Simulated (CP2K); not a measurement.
A self-consistent single point of SiS2 (Ibam, 6 atoms in the cell) with CP2K.

Method of the run: CP2K with PBE, GPW, DZVP-MOLOPT-SR-GTH basis, GTH-PBE potentials (GTH_POTENTIALS).

The change in words: from a (110) slab of SiS2 with vacuum (the reference) to the bulk crystal (this run); KPOINTS/SCHEME: MONKHORST-PACK 4 4 1 → MONKHORST-PACK 16 16 16. Reference geometry (the slab):
```yaml
crystal:
  lattice:
    - [6.29870, 0.00000, 0.00000]
    - [-10.17778, 4.96251, 0.00000]
    - [0.00000, 0.00000, 17.12691]
  atoms:
    - { symbol: S, position: [0.00000, 0.39631, 0.59129] }
    - { symbol: S, position: [0.00000, 0.32748, 0.40871] }
    - { symbol: S, position: [0.00000, 0.72464, 0.52485] }
    - { symbol: S, position: [0.00000, 0.99914, 0.47516] }
    - { symbol: Si, position: [0.50000, 0.61189, 0.50000] }
    - { symbol: Si, position: [0.50000, 0.11189, 0.50000] }
```

Reference input (self-consistent single point, DFT PBE, GPW, DZVP-MOLOPT-SR-GTH basis, GTH-PBE potentials (GTH_POTENTIALS)): CUTOFF = 400 Ry; REL_CUTOFF = 50 Ry; SMEAR/METHOD = FERMI_DIRAC; ELECTRONIC_TEMPERATURE = 116.05 K; KPOINTS/SCHEME = MONKHORST-PACK 4 4 1; GAMMA_CENTERED = T; XC_FUNCTIONAL = PBE; S/BASIS_SET = DZVP-MOLOPT-SR-GTH-q6; S/POTENTIAL = GTH-PBE-q6; Si/BASIS_SET = DZVP-MOLOPT-SR-GTH-q4; Si/POTENTIAL = GTH-PBE-q4; METHOD = GPW. This run's input differs from it in these lines:

```diff
@@ -40,3 +40,3 @@
     &KPOINTS
-      SCHEME MONKHORST-PACK 4 4 1
+      SCHEME MONKHORST-PACK 16 16 16
       GAMMA_CENTERED T
@@ -65,4 +65,4 @@
       A 6.29870500 0.00000000 0.00000000
-      B -10.17777900 4.96250500 0.00000000
-      C 0.00000000 0.00000000 17.12690600
+      B -3.87907500 4.96250500 0.00000000
+      C 1.28126700 -3.69586000 4.93686700
       PERIODIC XYZ
@@ -70,9 +70,13 @@
     &COORD
-      S       -4.03354542     1.96668539    10.12689974
-      S       -3.33296818     1.62509632     7.00000626
-      S       -7.37525631     3.59604451     8.98900523
-      S      -10.16904647     4.95824717     8.13800353
-      Si      -3.07834905     3.03651711     8.56350438
-      Si       2.01054045     0.55526461     8.56350438
+      Si       1.81472250     3.72187875     0.00000000
+      Si       0.60490750     1.24062625     0.00000000
+      S        3.35060767     1.43743990     3.37341059
+      S        0.35028933    -0.17079490     1.56345641
+      S        3.88797622    -1.89570833     4.51135843
+      S       -0.18707922     3.16235333     0.42550857
     &END COORD
+    &KIND Si
+      BASIS_SET DZVP-MOLOPT-SR-GTH-q4
+      POTENTIAL GTH-PBE-q4
+    &END KIND
     &KIND S
@@ -80,6 +84,2 @@
       POTENTIAL GTH-PBE-q6
-    &END KIND
-    &KIND Si
-      BASIS_SET DZVP-MOLOPT-SR-GTH-q4
-      POTENTIAL GTH-PBE-q4
     &END KIND
```

Output, abridged:

```
 SCF WAVEFUNCTION OPTIMIZATION

  Step     Update method      Time    Convergence         Total energy    Change
     1 NoMix/Diag. 0.20E+00      -     1.16084509       -49.0885809072 -4.91E+01
     2 Broy./Diag. 0.20E+00      -     0.01878622       -48.1286771416  9.60E-01
     3 Broy./Diag. 0.20E+00      -     0.09874935       -48.3592575143 -2.31E-01
     4 Broy./Diag. 0.20E+00      -     0.00073287       -48.8890308428 -5.30E-01
     5 Broy./Diag. 0.20E+00      -     0.00331101       -48.8424665070  4.66E-02
     6 Broy./Diag. 0.20E+00      -     0.00043280       -48.8363573384  6.11E-03
   [... 14 lines left out ...]
    21 Broy./Diag. 0.20E+00      -     0.00000013       -48.8508629011 -2.42E-06
    22 Broy./Diag. 0.20E+00      -     0.00000010       -48.8508627736  1.27E-07
    23 Broy./Diag. 0.20E+00      -     0.00000020       -48.8508589154  3.86E-06
    24 Broy./Diag. 0.20E+00      -     0.00000004       -48.8508576085  1.31E-06
  *** SCF run converged in    24 steps ***

  Overlap energy of the core charge distribution:               0.00000000208841
  Self energy of the core charge distribution:               -117.23419917875458
  Core Hamiltonian energy:                                     26.38943342812482
  Hartree energy:                                              53.55240644385351
  Exchange-correlation energy:                                -11.55849830382153
  Electronic entropic energy:                                  -0.00000000000000
  Fermi energy:                                                 0.13628410936072

  Total energy:                                               -48.85085760850938
  Total energy (extrapolated to T->0):                        -48.85085760850938

                     Mulliken Population Analysis

   [... lines left out ...]

 STRESS| Analytical stress tensor [bar]
 STRESS|                        x                   y                   z
 STRESS|      x        2.39475428988E+04   2.69078629447E+03   1.39001114427E+02
 STRESS|      y        2.69078629447E+03   2.81546507483E+04  -6.80108918021E+01
 STRESS|      z        1.39001114427E+02  -6.80108918021E+01   2.24613725194E+04
 STRESS| 1/3 Trace                                             2.48545220555E+04
```

The run converged in 24 iterations. Against the reference run on the slab, the free energy drops by 3.9 meV/atom, the largest force goes from 0.510 to 0.479 eV/Å and the gap on the mesh goes from 3.355 to 2.834 eV.

The starting cell comes from a database of computed structures (which also holds hypothetical and non-ambient phases and stackings), without a prior relaxation at this level. Its lattice was rescaled by up to half a per cent. Values carry the incompleteness of an atom-centred basis.

Cost on one core of a shared machine: roughly 7 min.
